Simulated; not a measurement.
Response to strain in MgS

The parent structure is MgS in the rock salt structure (space group Fm-3m, No. 225; a = 5.1551 Å). Axes: x, y, z lie along the cube axes.

Strains are applied to the cell and any free atomic positions relax; under biaxial strain the out-of-plane vector relaxes too; under stress the whole cell relaxes.

Method: DFT with PBE-D3(BJ), PAW potentials and a 420 eV plane-wave cutoff, no spin-orbit coupling.

Notes on the quantities. hole mass: degenerate bands, along [100]; pressure: mean of the normal stresses, compression positive.

```csv
variant,hole mass,smallest direct gap,electron mass,pressure
base,"0.26, 0.92, 0.92 mₑ (at Γ)",3.95 eV,"0.53 mₑ along k, 0.29 mₑ across (at X)",0.00 GPa
"biaxial strain +0.36 %, plane normal [001], relaxed out of plane",–,3.89 eV,"0.52 mₑ along k, 0.30 mₑ across (at X)",-0.43 GPa
isotropic strain +2.06 %,"0.24, 0.99, 0.99 mₑ (at Γ)",3.47 eV,"0.52 mₑ along k, 0.29 mₑ across (at X)",-4.38 GPa
uniaxial strain ε_xx = +3.71 %,"0.24 mₑ along x, 1.0 mₑ across (at Γ)",3.56 eV,"0.51 mₑ along k, 0.30 mₑ across (at X)",-2.54 GPa
"uniaxial stress, 3 GPa tension along z","0.24 mₑ along z, 0.97 mₑ across (at Γ)",3.76 eV,"0.51 mₑ along k, 0.30 mₑ across (at X)",–
```

Effective masses come from finite differences of ±0.01 Å⁻¹. Along k means along the line from Γ to the band edge. Stability under load was not tested beyond the relaxation. The base started in Pnma and relaxed to Fm-3m at this level.
